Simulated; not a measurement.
**How the enthalpy of formation of rock-salt BeS (model structure) moves with the method**

No measured value is used here.

| level (code) | value (eV/atom) |
|---|---|
| LDA | -0.640 |
| PBE | ___ |
| PBE-D4 | -0.644 |
| rVV10 | -0.516 |
| r²SCAN | -0.603 |

Q: What belongs in the gaps?

A: 
- PBE, value (eV/atom): -0.508

Each level is taken at its own relaxed cell. The program's density-functional and Hartree–Fock values are scalar-relativistic unless marked +SOC, with PAW data made under PBE.

A model structure was made by putting elements into a prototype or built by hand; it is no filed structure, need not be a known phase, and can be a saddle point held by its symmetry.
